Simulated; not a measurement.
Subject: the surface energy of the Al(110) slab, the mean of its two faces. Reaction: 15 Al (fcc) → cell A.

Cell A: a slab of Al (fcc, Fm-3m) cut along (110), 15 atoms, rectangular cell of 4.04 × 2.86 Å (11.5 Å²), symmetry Pmmm within 0.02 Å, 19.8 Å thick under 16 Å of vacuum, in-plane vectors held at the crystal's; planes from bottom to top: Al × 15; all atoms within 0.5 Å of the crystal's sites, in a cell too small to show a reconstruction; spin state with PBE: run without spin, k-point mesh 11×16×1.
```yaml
crystal:
  lattice:
    - [4.04057, 0.00000, 0.00000]
    - [0.00000, 2.85711, 0.00000]
    - [0.00000, 0.00000, 35.99979]
  atoms:
    - { symbol: Al, position: [0.00000, 0.00000, 0.22446] }
    - { symbol: Al, position: [0.50000, 0.50000, 0.26093] }
    - { symbol: Al, position: [0.00000, 0.00000, 0.30224] }
    - { symbol: Al, position: [0.50000, 0.50000, 0.34079] }
    - { symbol: Al, position: [0.00000, 0.00000, 0.38100] }
    - { symbol: Al, position: [0.50000, 0.50000, 0.42077] }
    - { symbol: Al, position: [0.00000, 0.00000, 0.46059] }
    - { symbol: Al, position: [0.50000, 0.50000, 0.50000] }
    - { symbol: Al, position: [0.00000, 0.00000, 0.53941] }
    - { symbol: Al, position: [0.50000, 0.50000, 0.57923] }
    - { symbol: Al, position: [0.00000, 0.00000, 0.61900] }
    - { symbol: Al, position: [0.50000, 0.50000, 0.65921] }
    - { symbol: Al, position: [0.00000, 0.00000, 0.69776] }
    - { symbol: Al, position: [0.50000, 0.50000, 0.73907] }
    - { symbol: Al, position: [0.00000, 0.00000, 0.77554] }
```

Reference: Al (fcc, Fm-3m), 1 atom in the cell, the relaxed perfect crystal repeated, atoms not moved again, k-point mesh 11×16×32 on the run's own vectors.

Plane-wave PAW calculations with the program, its PAW set soft_1, cutoff 420 eV, 500 eV for r2SCAN. The structures are at rest with PBE, within the held lattices; other levels are single points on them. Neutral cells; Fermi-Dirac smearing of at most 0.10 eV in the solids, energies taken to zero width. The lattices are those relaxed with PBE, so at other levels the solids can be strained, which adds to the spread. A dispersion term (D3(BJ), or D4 for r2SCAN) was computed beside these levels and is taken off wherever the name lacks it. Space groups of crystals are read within 0.01 Å. Nuclei at rest; no vibrational terms. The structures are the rest points that the relaxations reached, not proven lowest. No correction for cell size.

Task: Give the value at the level r2SCAN.

Result: 1.11 J/m², for 15 Al (fcc) → cell A.

Task: How does the value move with the functional?

Result: 
```csv
Functional,value (J/m²),less r2SCAN
PBE,1.00,-0.11
```

The levels shown span 0.11 J/m², from PBE (1.00) to r2SCAN (1.11).
